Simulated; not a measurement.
## CsSnI3: element substitutions

The reference is CsSnI₃ in the cubic perovskite structure (space group Pm-3m, No. 221; a = 6.130 Å).

Each row replaces one element on all its sites; cell and atoms are relaxed.

Levels (PAW, earlier PAW set): PBEsol (420 eV, without spin-orbit coupling); r2SCAN (500 eV, spin-orbit coupling left out).

Band gaps by level, all at the geometries relaxed with PBEsol:

| case | PBEsol | r2SCAN |
|---|---|---|
| base | 0.10 eV | 0.23 eV |
| Sn → Re | zero | zero |
| Cs → Na | zero | 0.12 eV |

CsReI3 was run ferromagnetic, with one Re atom per cell; antiferromagnetic orders, which need a larger cell, were not tried and could change its zero gap. Single points use the geometry relaxed with PBEsol. Spin-orbit coupling, left out of all runs, splits the Sn p states at the conduction band edge and can shift the gaps of CsSnI3 and NaSnI3 by as much as their size. No phonon test of stability was made. As relaxed here, CsReI3 and NaSnI3 are hypothetical phases, not in the database extracts checked. Spin-polarised in the final run: PBEsol CsReI3 and r2SCAN CsReI3; the other runs are not. Many cubic perovskites are stable only at high temperature; tilts and polar distortions were not tested. The zero or small gap of CsSnI3 and NaSnI3 can change with the level of theory.
